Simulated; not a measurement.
Consider the energy of configuration A over configuration B. The value is E(A) − E(B).

Cell A: a slab of composition Cd6Hg2Te8 built on CdTe (zinc blende, F-43m) (111), with 12 atoms on that crystal's sites, 16 atoms, rectangular cell of 4.68 × 8.11 Å (37.9 Å²), symmetry P3m1 within 0.02 Å, 12.2 Å thick under 16 Å of vacuum, in-plane vectors held at the crystal's; planes from bottom to top: Cd2Te2 | Cd2 | Te2 | Cd2 | Te2 | Hg2 | Te2, its two faces unlike (dipole correction applied); foreign atoms: two times Hg bound to 4 Te at 2.84–3.13 Å; spin state with PBE: run without spin, k-point mesh 7×4×1.
```xyz
16
Lattice="4.6805 0.0000 0.0000 0.0000 8.1069 0.0000 0.0000 0.0000 28.4203" Properties=species:S:1:pos:R:3 pbc="T T T"
Cd     0.0000     0.0011     8.2688
Te     0.0000     2.7044     8.7116
Cd     2.3403     4.0545     8.2688
Te     2.3403     6.7578     8.7116
Cd     0.0000     2.7018    11.8180
Te     0.0000     5.4039    12.6248
Cd     2.3403     6.7553    11.8180
Te     2.3403     1.3504    12.6248
Cd     0.0000     5.4041    15.6880
Te     0.0000    -0.0007    16.4852
Cd     2.3403     1.3506    15.6880
Te     2.3403     4.0527    16.4852
Hg     0.0000     0.0009    19.6116
Te     0.0000     5.4031    20.4732
Hg     2.3403     4.0543    19.6116
Te     2.3403     1.3496    20.4732
```

Cell B: a slab of CdTe (zinc blende, F-43m) cut along (111), 16 atoms, rectangular cell of 4.68 × 8.11 Å (37.9 Å²), symmetry P3m1 within 0.02 Å, 12.2 Å thick under 16 Å of vacuum, in-plane vectors held at the crystal's; planes from bottom to top: Cd2Te2 | Cd2 | Te2 | Cd2 | Te2 | Hg2 | Te2, its two faces unlike (dipole correction applied); added, foreign or displaced atoms, within the planes: two times Hg bound to 4 Te at 2.84–3.11 Å; spin state with PBE: run without spin, k-point mesh 7×4×1.
```xyz
16
Lattice="4.6805 0.0000 0.0000 0.0000 8.1069 0.0000 0.0000 0.0000 28.4203" Properties=species:S:1:pos:R:3 pbc="T T T"
Cd     0.0000    -0.0023     8.2730
Te     0.0000     2.7013     8.7182
Cd     2.3403     4.0511     8.2730
Te     2.3403     6.7547     8.7182
Cd     0.0000     2.7001    11.8228
Te     0.0000     5.4024    12.6318
Cd     2.3403     6.7536    11.8228
Te     2.3403     1.3489    12.6318
Cd     0.0000     5.4041    15.6908
Te     0.0000    -0.0006    16.4892
Cd     2.3403     1.3507    15.6908
Te     2.3403     4.0528    16.4892
Hg     0.0000     0.0039    19.5967
Te     0.0000     2.7073    20.4587
Hg     2.3403     4.0574    19.5967
Te     2.3403     6.7607    20.4587
```

Computed with an electronic-structure code (plane waves, PAW), the program's default PAW set, cutoff 420 eV, 500 eV for r2SCAN. The structures are at rest with PBE, within the held lattices; other levels are single points on them. HSE06 runs on coarser k-point meshes, mended by the PBE difference between the two meshes. Some cells are metallic or hold partly filled levels, where a hybrid on a coarse mesh is less sure. Neutral cells; Fermi-Dirac smearing of at most 0.05 eV in the solids, energies taken to zero width. The lattices are those relaxed with PBE or held as stated, so at other levels the solids can be strained, which adds to the spread. A dispersion term (D3(BJ), or D4 for r2SCAN) was computed beside these levels and is taken off wherever the name lacks it. The PAW files were made for PBE and serve at the other functionals too. Space groups of crystals are read within 0.01 Å. No zero-point or thermal terms. Cells are local rest points, mostly with their start's symmetry. Spin-orbit coupling is left out. No correction for cell size. Cell A has symmetry P3m1 within 0.02 Å and got no random move, so less symmetric positions, which may lie lower, weren't tried. Cell B has symmetry P3m1 within 0.02 Å and got no random move, so less symmetric positions, which may lie lower, weren't tried.

Question: Give the value at the level PBE.

Answer: 0.02 eV for A less B, too close to call.

Question: What do the other levels give, and how wide is the spread?

Answer: 
| Functional | value (eV) | less PBE |
|---|---|---|
| r2SCAN | 0.01 | -0.01 |
| HSE06 | 0.01 | -0.01 |

The levels shown span only 0.01 eV, too little to tell them apart.

The program is a quantum-chemistry and plane-wave code.
